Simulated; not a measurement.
Take ZnSe in the zinc blende structure (space group F-43m, No. 216; a = 5.7330 Å) as the base. Axes: x, y, z lie along the cube axes.

(Cell as relaxed with PBE.)

Levels (PAW, earlier PAW set): PBE (420 eV, no spin-orbit coupling); r2SCAN (500 eV, scalar-relativistic without spin-orbit coupling).

Each level relaxes its own structure.

| base | PBE | r2SCAN |
|---|---|---|
| volume per atom | 23.55 Å³ | 22.74 Å³ |
| lattice parameter a | 5.733 Å | 5.666 Å |
| band gap | 1.15 eV | 1.86 eV |

One thing is altered: uniaxial strain ε_zz = −3.34 %, all other strain components held at zero; the atoms relax in the strained cell.

| quantity | PBE | r2SCAN |
|---|---|---|
| electron mass | 0.096 mₑ (at Γ) | 0.13 mₑ (at Γ) |
| valence-band top at Γ (three highest levels, from the VBM) | 0.00, -0.12, -0.12 eV | 0.00, -0.12, -0.12 eV |
| valley order (the lowest conduction-band minima on the path, energy above the VBM, named in the base's zone) | Γ 1.20 eV; L along [1-11] 2.45 eV | Γ 1.92 eV; L along [1-11] 3.02 eV; X along [001] 3.07 eV; X along [100] 3.24 eV |
| hole mass | 0.099 mₑ along z, 0.59 mₑ across (at Γ) | 0.14 mₑ along z, 0.56 mₑ across (at Γ) |
| shortest interatomic distance | 2.455 Å | 2.426 Å |

Both put the Γ valley lowest and L next; PBE's shortest interatomic distance lies 0.029 Å above r2SCAN's (1.2 %); the two agree on the valence-band top at Γ. Neither level is exact; r2SCAN is the comparison here, not a measurement.

Effective masses come from finite differences of ±0.01 Å⁻¹. Stability against distortions was not tested.
